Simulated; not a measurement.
Start of a relaxation of ZrS2 on ZrSe2 (ZrSe2 octahedral (1T); ZrS2 octahedral (1T); layers strained to one cell):

```xyz
6
Lattice="3.7550 0.0000 0.0000 -1.8775 3.2520 0.0000 0.0000 0.0000 27.1600" Properties=species:S:1:pos:R:3 pbc="T T T"
Se     1.8775     1.0840     9.0000
Zr     0.0000     0.0000    10.5800
Se     0.0000     2.1680    12.1600
S      0.0000     0.0000    15.2600
Zr     1.8775     1.0840    16.7100
S      0.0000     2.1680    18.1600
```

Method: PBE+D3(BJ) (plane waves to 420 eV, PAW). Spin–orbit coupling is left out. Its k-point mesh 9×9×1, Fermi–Dirac width 0.01 eV. A dipole correction is on.

Held fixed: the whole cell; free forces relaxed under 0.012 eV/Å.

### Question
What does it relax into, and how much energy is released?

### Answer
The energy falls by 0.026 eV, and the end has space group P3m1, which the start had and the run cannot lower; the largest move of an atom within the cell is 0.127 Å (S6).

```xyz
6
Lattice="3.7550 0.0000 0.0000 -1.8775 3.2520 0.0000 0.0000 0.0000 27.1600" Properties=species:S:1:pos:R:3 pbc="T T T"
Se     1.8775     1.0840     9.0710
Zr     0.0000     0.0000    10.6639
Se     0.0000     2.1680    12.2530
S      0.0000     0.0000    15.2218
Zr     1.8775     1.0840    16.6269
S      0.0000     2.1680    18.0333
```
